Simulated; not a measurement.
Structures of equal composition on the (111)B surface of zinc-blende GaAs (As plane on top): 2x2 O adatom at H3; 2x2 O adatom at T4. The slabs share one bottom face, and each structure is named by its start. These are constructed structures in small cells; real faces may alloy, dewet or reconstruct in larger ones, and not all known structures of the face are among them. Slabs of about 14 Å, Fermi-Dirac smearing of 0.025 eV. Bottom of the slabs: H caps. Relaxed from the named starts with such symmetry as they have, on meshes of like density; energies extrapolated to zero smearing; spin only where a row says so; no spin-orbit coupling, no U. Brackets mark spin-polarised runs, whose order is one that fits the cell. Where a second, spin-polarised start was run, the lower counts.

The numbers are results of r2SCAN, at the PBE geometry (plane waves to 500 eV, PAW), not measurements.

Q: Order them by energy per 1x1 cell (lowest first) at the level r2SCAN, at the PBE geometry.

A: 2x2 O adatom at T4 (0.000 eV (2 As–O bonds formed) [spin, 0.3 μB a cell], no gap on the mesh), 2x2 O adatom at H3 (0.184 eV (1 As–Ga bonds broke) [spin, 0.4 μB a cell], no gap on the mesh)
